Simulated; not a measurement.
We look at the strain energy of BaTiO3, cell A over cell B. The value is E(A) − E(B), in meV per atom.

A: BaTiO3 (P4mm), 5 atoms in the cell, strained: lattice held at the given values; spin state with PBE: run without spin, k-point mesh 8×8×7 on the run's own vectors.
```
BaTiO3
1.0
    3.91057     0.00000     0.00000
    0.00000     3.91057     0.00000
    0.00000     0.00000     4.19485
Ba Ti O
1 1 3
Cartesian
  1.95529   1.95529   2.47515
  0.00000   0.00000   0.45386
  0.00000   1.95529   0.25005
  1.95529   0.00000   0.25005
  0.00000   0.00000   2.27585
```

B: BaTiO3 (P4mm), 5 atoms in the cell, strained: lattice held at the given values; spin state with PBE: run without spin, k-point mesh 8×8×7 on the run's own vectors.
```xyz
5
Lattice="3.9904 0.0000 0.0000 0.0000 3.9904 0.0000 0.0000 0.0000 4.1027" Properties=species:S:1:pos:R:3 pbc="T T T"
Ba     1.9952     1.9952     2.4010
Ti     0.0000     0.0000     0.4190
O      0.0000     1.9952     0.2560
O      1.9952     0.0000     0.2560
O      0.0000     0.0000     2.2477
```

Plane-wave PAW calculations with the program, its PAW set soft_1, cutoff 420 eV, 500 eV for r2SCAN. The structures are at rest with PBE, within the held lattices; other levels are single points on them. HSE06 runs on coarser k-point meshes, mended by the PBE difference between the two meshes. Neutral cells; Fermi-Dirac smearing of at most 0.05 eV in the solids, energies taken to zero width. The lattices are those relaxed with PBE or held as stated, so at other levels the solids can be strained, which adds to the spread. A dispersion term (D3(BJ), or D4 for r2SCAN) was computed beside these levels and is taken off wherever the name lacks it. No zero-point or thermal terms. No structure search was made; lower ones may exist. The runs are scalar-relativistic, without spin-orbit coupling.

Question: What value does HSE06 give?

Answer: 0 meV/atom for A less B, too close to call.

Question: What do the other levels give, and how wide is the spread?

Answer: 
```csv
Functional,value (meV/atom),less HSE06
PBE,10,10
r2SCAN,5,5
```

The levels shown span 10 meV/atom, from HSE06 (0) to PBE (10).
